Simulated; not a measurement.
Short convergence ladders for TiGe₂ (C2, 6 atoms in the cell)

```
CELL_PARAMETERS angstrom
      0.00000     4.32191     4.39274
      2.51979     0.00000     4.39274
      2.51979     4.32191     0.00000
ATOMIC_POSITIONS crystal
  Ti 0.75569 0.75569 0.74431
  Ti 0.50000 0.50000 0.50000
  Ge 0.08263 0.41737 0.08263
  Ge 0.41737 0.08263 0.41737
  Ge 0.16737 0.83263 0.16737
  Ge 0.83263 0.16737 0.83263
```

Base method: LDA (PW92), default PAW files made with PBE (plane waves).

Base settings: basis.ecutwfc = 30.9 Ry; kpoints.mp_grid.grid = 3 3 3; hamiltonian.xc = lda; hamiltonian.pseudopotentials = {kind: paw} (the program's default PAW files); scf.occupations.method = gaussian; scf.occupations.width = 0.0073 Ry.

The count of work is k-points × plane waves × bands × iterations; it is no time. 

**The cutoff for other potential files**

Level: DFT, LDA (PW92), plane waves, harder PAW files (source: dft) made with PBE.

In this ladder: hamiltonian.pseudopotentials = {kind: paw, source: dft}.

The second cell is the first with its lattice scaled by 0.98.

The mesh stays at the base's, so the ladder's end is converged at best in this setting alone.

The first pressure column holds the program's estimate of the finite-basis (Pulay) stress, which hides part of the cutoff error; the other is without it.

Only quantities that move along the ladder and can be compared are tabulated.

```tsv
basis.ecutwfc	free energy less the last step's (meV/atom)	energy of the compressed cell less the first (meV/atom)	pressure (GPa)	pressure without the Pulay estimate (GPa)	largest difference of a force vector from the last step's (eV/Å)	count of work / last
27.2 Ry	11352.89	-27.17	-5.57	-468.40	0.075	0.12
33.1 Ry	2800.91	-38.70	-6.11	-162.69	0.015	0.14
42.3 Ry	190.13	-8.37	-5.50	-23.73	0.002	0.20
51.1 Ry	5.40	-13.41	-5.61	-6.49	0.000	0.28
60.3 Ry	0.50	-13.61	-5.62	-5.62	0.000	0.40
72.4 Ry	0.36	-13.61	-5.62	-5.62	0.000	0.46
90.4 Ry	0.15	-13.61	-5.62	-5.62	0.000	0.65
120.5 Ry	0.00	-13.62	-5.62	-5.62	0.000	1.0
```

Coarsest basis.ecutwfc that holds the forces within 0.02 eV/Å of the last step, with all finer ones: 33.1 Ry, at 0.14 of the last step's count of work; the step before is off by 0.075 eV/Å.

Coarsest basis.ecutwfc that holds the pressure within 0.1 GPa of the last step, with all finer ones: 51.1 Ry, at 0.28 of the last step's count of work; the step before is off by 0.12 GPa.

Coarsest basis.ecutwfc that holds the free energy within 2 meV/atom of the last step, with all finer ones: 60.3 Ry, at 0.40 of the last step's count of work; the step before is off by 5.4 meV/atom.

The energy difference between the two cells stays within 1 meV/atom of the last step's from 51.1 Ry on, the total only from 60.3 Ry on: much of the error is common to both cells and cancels.

At the lowest cutoff the pressure without the Pulay estimate lies 463 GPa under the last step's, the usual sign of Pulay stress in an incomplete plane-wave basis.

**The density cutoff**

The second cell is the first with its lattice scaled by 0.98.

The mesh stays at the base's, so the ladder's end is converged at best in this setting alone.

Only quantities that move along the ladder and can be compared are tabulated.

```tsv
basis.ecutrho_ratio	free energy less the last step's (meV/atom)	energy of the compressed cell less the first (meV/atom)	pressure (GPa)	largest difference of a force vector from the last step's (eV/Å)
2	-18.42	-13.03	-4.59	0.008
3	-0.41	-13.86	-5.62	0.000
4	-0.01	-13.87	-5.65	0.000
5	0.00	-13.87	-5.65	0.000
6	0.00	-13.87	-5.65	0.000
8	0.00	-13.87	-5.65	0.000
10	0.00	-13.87	-5.65	0.000
12	0.00	-13.87	-5.65	0.000
16	0.00	-13.87	-5.65	0.000
```

Coarsest basis.ecutrho_ratio that holds the energy of the compressed cell less the first within 0.5 meV/atom of the last step, with all finer ones: 3; the step before is off by 0.84 meV/atom.

Coarsest basis.ecutrho_ratio that holds the forces within 0.005 eV/Å of the last step, with all finer ones: 3; the step before is off by 0.008 eV/Å.

Coarsest basis.ecutrho_ratio that holds the free energy within 1 meV/atom of the last step, with all finer ones: 3; the step before is off by 18 meV/atom.

The energy difference between the two cells stays within 1 meV/atom of the last step's from 2 on, the total only from 3 on: much of the error is common to both cells and cancels.

On the base run: the starting cell comes from a database of computed structures (which also holds hypothetical and non-ambient phases and stackings), without a prior relaxation at this level. Its lattice was rescaled by up to half a per cent. One atom was moved a little off its site on purpose. Spin polarisation is off. In the base run, with a pressure of about -6 GPa the cell is away from its equilibrium volume at this level. Without a gap this mesh is coarse (it stands for a supercell whose shortest vector is 15 Å).

Keys are those of the program.
